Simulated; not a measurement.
```xyz
16
Lattice="-0.0014 5.9079 5.9054 5.9132 -0.0066 5.9107 5.9066 5.9066 0.0000" Properties=species:S:1:pos:R:3 pbc="T T T"
In    -0.0034     0.0092    -0.0053
In     2.9441     2.9566    -0.0053
Al     2.9550    -0.0017     2.9589
Al     5.9139     2.9460     2.9617
Ga     0.0006     2.9526     2.9518
In     2.9460     5.9139     2.9491
Ga     2.9545     2.9484     5.9049
Ga     5.9114     5.9053     5.9049
As     1.4830     1.4703     1.6009
As     4.5013     4.3585     1.5483
As     4.3774     1.5275     4.3656
As     7.3324     4.4824     4.3656
As     1.4751     4.3145     4.4292
As     4.5453     7.3847     4.4292
As     4.4286     4.4313     7.3876
As     7.3266     7.4398     7.3337
```

The mixing enthalpy is taken against the end members in the zinc blende type, relaxed in the same cell and mesh.

Values marked by level come from PBE (plane waves to 420 eV, PAW); HSE06 (plane waves to 420 eV, PAW). Geometries and values that name no level are of the first. Spin–orbit coupling is left out; PBE gaps are too small against experiment. Its k-point mesh 4×4×4, Fermi–Dirac width 0.01 eV. HSE06 ran on meshes of its own (3×3×3); its edges and gaps are taken over the mesh and over extra points off it, mostly where PBE has its edges.

### Question
Give the composition and order of this alloy cell, and its volume, bond lengths, mixing enthalpy and gap.

### Answer
A 16-atom cell of (Al,Ga,In)As started in the zinc blende structure, site fractions Al 0.250, Ga 0.375, In 0.375, short-range order -0.08 among the nearest mixed sites (0 is random, a negative value favours unlike neighbours), space group Cm at the end.
The volume per atom is 25.80 Å³ and the As–In bonds (within 1.22 times the sum of covalent radii) comes out as 2.631 Å on average, from 2.608 to 2.654 (12). The As–Ga bonds (within 1.22 times the sum of covalent radii) is 2.524 Å on average, from 2.492 to 2.567 (12) and the Al–As bonds (within 1.22 times the sum of covalent radii) is 2.510 Å on average, from 2.447 to 2.556 (8). The mixing enthalpy per site of the mixed sublattice is 53 meV and the departure of the mean lattice parameter from Vegard's line is under 0.15 %, inside the noise of the relaxations. The PBE gap over the mesh and listed points off it comes out as closed or nearly so. The HSE06 gap (3×3×3 mesh) comes out as 0.68 eV.
